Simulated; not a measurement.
**Habitual settings against a tight run: KMgF3 (P1, 5 atoms in the cell)**

Self-consistent single point.

```xyz
5
Lattice="3.9785 0.0000 0.0000 0.0000 3.9785 0.0000 0.0000 0.0000 3.9785" Properties=species:S:1:pos:R:3 pbc="T T T"
K      1.9834     1.9844     1.9860
Mg     0.0139     0.0055    -0.0346
F     -0.0149     1.9896    -0.0159
F      1.9917    -0.0056     0.0281
F      0.0043     0.0045     2.0148
```

Level of theory: PBEsol, PAW files made with PBE (plane waves).

Base settings: basis.ecutwfc = 420 eV; kpoints.mp_grid.grid = 6 6 6; hamiltonian.xc = pbesol; hamiltonian.pseudopotentials = {kind: paw} (the program's default PAW files); scf.occupations.method = fixed.

Tight run (finer mesh or higher cutoff; not a proven limit): basis.ecutwfc: 420 eV → 590 eV; kpoints.mp_grid.grid: 6 6 6 → 9 9 9; scf.convergence.dr2_threshold: default (1e-07 eV) → 1e-09 eV. It gave top of the valence band (on the code's own zero) 2.75 eV; gap on the k-point mesh 7.21 eV; pressure 0.92 GPa; largest force (vector length) 0.531 eV/Å.

Quick runs, as changes from the base:
- A: the base itself
- B: basis.ecutwfc: 420 eV → 250 eV; kpoints.mp_grid.grid: 6 6 6 → 3 3 3
- C: basis.ecutwfc: 420 eV → 210 eV; kpoints.mp_grid.grid: 6 6 6 → 8 8 8
- D: basis.ecutwfc: 420 eV → 295 eV; kpoints.mp_grid.grid: 6 6 6 → 4 4 4; scf.occupations.method: fixed → methfessel_paxton; scf.occupations.width: default → 0.136 eV; scf.convergence.dr2_threshold: default (1e-07 eV) → 0.0001 eV
- E: basis.ecutwfc: 420 eV → 210 eV; kpoints.mp_grid.grid: 6 6 6 → 4 4 4; scf.occupations.method: fixed → fermi_dirac; kpoints.mp_grid.shift: default → 0.5 0.5 0.5; scf.occupations.width: default → 0.272 eV
- F: basis.ecutwfc: 420 eV → 335 eV
- G: kpoints.mp_grid.grid: 6 6 6 → 4 4 4; hamiltonian.xc: pbesol → b3lyp [B3LYP]
- H: kpoints.mp_grid.grid: 6 6 6 → 2 2 2; hamiltonian.xc: pbesol → hse06 [HSE06]

Dashes: energy of G, H, another energy zero; count of G, H, another kind of functional, whose work the count does not hold.

Gaps are read on each run's own mesh, which may miss the band edges.

† marks runs with another functional, U, potentials or spin treatment: their distance from the tight run is not a convergence error alone.

The count of work is k-points × plane waves × bands × iterations; it is no time. 

Pressures in the table are the program's without its Pulay estimate, at a fixed set of plane waves; the tight run's value above holds the estimate.

The starting cell comes from a database of computed structures (which also holds hypothetical and non-ambient phases and stackings), without a prior relaxation at this level. Its atoms were displaced at random from the sites of space group no. 221.

| run | energy less tight (meV/atom) | pressure less tight (GPa) | largest miss in a force vector (eV/Å) | gap on the mesh less tight (eV) | count of work / tight |
|---|---|---|---|---|---|
| A | 2.0 | -0.32 | 0.001 | -0.021 | 0.16 |
| B | 1281.1 | -81.32 | 0.111 | 0.158 | 0.0096 |
| C | 4006.7 | -202.74 | 0.087 | -0.219 | 0.14 |
| D | 333.7 | -27.12 | 0.029 | -0.044 | 0.024 |
| E | 4028.8 | -203.68 | 0.079 | 0.817 | 0.018 |
| F | 81.6 | -8.52 | 0.002 | -0.017 | 0.12 |
| G† | – | 1.80 | 0.011 | 2.666 | – |
| H† | – | 0.81 | 0.019 | 2.415 | – |

Among the runs at the tight run's level, the energy misses run from 2.0 to 4028.8 meV/atom.

Keys are those of the program.
